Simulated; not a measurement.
ScAg (Pm-3m), PBEsol, DFPT electron-phonon coupling, linearised Boltzmann equation. Phonon-limited resistivity 21.4 μΩ·cm at 300 K, 28.9 μΩ·cm at 400 K, current-weighted mean free path 5.1 nm.

Estimate the resistivity of a 80 nm square wire with diffuse walls from ρ ≈ ρ₀(1 + 3ℓ/4d).

1 + 0.75 × 5.1/80 = 1.05, so ρ ≈ 22.4 μΩ·cm and a line 1 μm long has 35.0 Ω. The formula is the free-electron limit for d well above ℓ; grain boundaries add to it.

What temperature coefficient of resistance follows, and how does it compare with 1/T?

(ρ₄₀₀ − ρ₃₀₀)/(100 K × ρ₃₀₀) = 3.50×10⁻³ K⁻¹, against 1/T = 3.33×10⁻³ K⁻¹ for a resistivity proportional to T. It lies higher because phonons are still being populated at 300 K; impurities would add a constant and lower it.

What is the classical skin depth at 100 GHz (nonmagnetic, μ₀ = 1.257×10⁻⁶ H/m)?

δ = √(ρ/(π f μ₀)) = 736 nm.

A metal at this level (no band gap). Only scattering by harmonic phonons is included (no impurities, grain boundaries, electron-electron scattering or thermal expansion). Spin-orbit coupling is left out. The squared frequency of the phonon mode least converged on the k mesh is uncertain by about 13 %. Halving the electron mesh (24x24x24) moves the resistivity by up to 5 % at 300 K, the mean free path by up to 10 %. Smearing 0.20 eV; phonons on a 4x4x4 q mesh, which this run doesn't test.

Formula and space group known from diffraction (Crystallography Open Database), not checked to be the room-temperature form: ScAg (Pm-3m).
